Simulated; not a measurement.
Consider the energy change from cell B to cell A (4 H + 4 O put in, in a slab cell with two atoms a plane). Reaction: cell B + 4 H2O (gas) → cell A + 2 H2 (gas). The sign is products less reactants.

Cell A: a slab of composition Si16H4O4 built on Si (diamond, Fd-3m) (100), with 12 atoms on that crystal's sites, 24 atoms, rectangular cell of 3.87 × 7.74 Å (29.9 Å²), symmetry P2/m within 0.02 Å, 13.7 Å thick under 16 Å of vacuum, in-plane vectors held at the crystal's; planes from bottom to top: H2O2 | Si2 × 8 | H2O2; foreign atoms: two times OH bound through O to 1 Si at 1.68 Å; two times OH bound through O to 1 Si at 1.69 Å; spin state with PBE: run without spin, k-point mesh 6×3×1.
```xyz
24
Lattice="3.8677 0.0000 0.0000 0.0000 7.7353 0.0000 0.0000 0.0000 29.6695" Properties=species:S:1:pos:R:3 pbc="T T T"
Si     0.0000     0.6872    19.4294
Si     0.0000     3.1094    19.4707
Si     1.9338     0.0831    18.2036
Si     1.9338     3.7810    18.2816
Si     1.9338     1.9688    16.7604
Si     1.9338     5.7714    16.9871
Si     3.8677     1.9759    15.4273
Si     3.8677     5.7587    15.5981
Si     3.8677     3.9105    14.0714
Si     3.8677     7.6933    14.2423
Si     1.9338     3.8978    12.6824
Si     1.9338     7.7004    12.9091
Si     1.9338     5.8882    11.3879
Si     1.9338     1.8507    11.4659
Si     3.8677     6.5598    10.1989
Si     3.8677     1.2466    10.2402
O      0.0000     0.1009    21.0083
H      0.0000     0.8011    21.6815
O      0.0000     3.4445    21.1227
H      0.0000     4.3802    21.3803
O      3.8677     6.2246     8.5468
H      3.8677     5.2890     8.2893
O      3.8677     1.8329     8.6612
H      3.8677     1.1327     7.9880
```

Cell B: a slab of Si (diamond, Fd-3m) cut along (100), 16 atoms, rectangular cell of 3.87 × 7.74 Å (29.9 Å²), symmetry Pm within 0.02 Å, 9.6 Å thick under 16 Å of vacuum, in-plane vectors held at the crystal's; planes from bottom to top: Si × 2 | Si2 × 6 | Si × 2; added, foreign or displaced atoms, within the planes: two times Si bound to 3 Si at 2.30–2.32 Å; spin state with PBE: run without spin, k-point mesh 6×3×1.
```xyz
16
Lattice="3.8677 0.0000 0.0000 0.0000 7.7353 0.0000 0.0000 0.0000 25.8418" Properties=species:S:1:pos:R:3 pbc="T T T"
Si     0.0000     0.5502    17.6561
Si     0.0000     2.7512    17.0039
Si     1.9338     0.1807    16.3138
Si     1.9338     3.8632    16.3757
Si     1.9338     2.0125    14.8199
Si     1.9338     5.8639    15.0872
Si     3.8677     2.0797    13.5006
Si     3.8677     5.8284    13.7040
Si     3.8677     4.0046    12.1379
Si     3.8677     7.7739    12.3588
Si     1.9338     4.0232    10.7491
Si     1.9338     7.7214    11.0321
Si     1.9338     6.0005     9.4253
Si     1.9338     1.9353     9.5855
Si     3.8677     6.4341     8.1060
Si     3.8677     0.8598     8.8787
```

Reference: an isolated H2 molecule (singlet) in a box of 11 × 11 × 13 Å.

Reference: an isolated H2O molecule (singlet) in a box of 11 × 13 × 13 Å.

All numbers come from an electronic-structure code, plane waves with PAW, its PAW set soft_1, cutoff 420 eV, 500 eV for r2SCAN. The structures are at rest with PBE, within the held lattices; other levels are single points on them. HSE06 runs on coarser k-point meshes, mended by the PBE difference between the two meshes. Neutral cells; Fermi-Dirac smearing of at most 0.05 eV in the solids, energies taken to zero width. The lattices are those relaxed with PBE or held as stated, so at other levels the solids can be strained, which adds to the spread. Larger cells are relaxed from a start prepared with the learned potential CHGNet, on a coarser mesh till forces fall under 0.03 eV/Å, which some starts already meet. A dispersion term (D3(BJ), or D4 for r2SCAN) was computed beside these levels and is taken off wherever the name lacks it. Space groups of crystals are read within 0.01 Å. Nuclei at rest; no vibrational terms. No structure search was made; lower ones may exist. No correction for cell size. Cell A has symmetry P2/m within 0.02 Å and got no random move, so less symmetric positions, which may lie lower, weren't tried. Cell B has symmetry Pm within 0.02 Å and got no random move, so less symmetric positions, which may lie lower, weren't tried.

**Question.** Predict the value from r2SCAN.

**Answer.** -6.69 eV, for cell B + 4 H2O (gas) → cell A + 2 H2 (gas).

**Question.** How does the value move with the functional?

**Answer.** 
| Method | value (eV) | less r2SCAN |
|---|---|---|
| PBE | -5.72 | 0.97 |
| HSE06 | -6.20 | 0.49 |

The levels shown span 0.97 eV, from r2SCAN (-6.69) to PBE (-5.72).
